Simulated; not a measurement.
Defect migration in CaCl2 (P4_2/mnm): interstitial Cu, charge state +1. Method: PBE, PAW (plane waves to 420 eV).

72-site cell at the relaxed PBE lattice, the Γ point alone, smearing 0.01 eV, spin-restricted, no finite-size correction. Energies are static. The charge state is imposed; whether it is stable for some Fermi level was not computed. Sites that were not tried may lie lower.

Barriers: single points on a 2×2×2 k-point mesh shifted by half a step at the bands' geometries.

The step: a direct jump of one Cu atom; the atom moves 2.08 Å along (0.00, 0.00, -0.50) of the unit cell; the moving atom starts with neighbours 4 Cl at 2.37 Å and ends with 3 Cl at 2.36, Cl at 2.37 Å.

Q: Give the migration barrier of this step at the level PBE, PAW.

A: 104 meV, the same both ways. At the saddle the moving atom has neighbours 2 Cl at 2.20 Å. The program found a first-order saddle point.
